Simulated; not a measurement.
Take ZrSiO4 (space group I4_1/amd, No. 141; a = 6.623 Å, c = 5.989 Å) as the base.

Method: r2SCAN (plane waves to 500 eV, PAW, spin-orbit coupling left out), earlier PAW set.

Before the change:

| Quantity | Result |
|---|---|
| Smallest direct gap | 5.46 eV |
| Band gap | 5.25 eV |

It is then changed as follows: cell and atoms relaxed at a pressure of 3 GPa.

### Question
What happens to the smallest direct gap, valence-band top at Γ and band gap?

### Answer
The smallest direct gap grows by 0.10 eV (5.46 eV → 5.56 eV); the valence-band top at Γ (three highest levels, from the VBM) comes out as 0.00, -0.55, -0.55 eV; the band gap goes up by 0.08 eV (5.25 eV → 5.33 eV).

Load acts through the strain it causes; cell and atoms are relaxed under it. Stability against distortions was not tested.

The program is a quantum-chemistry and plane-wave code.
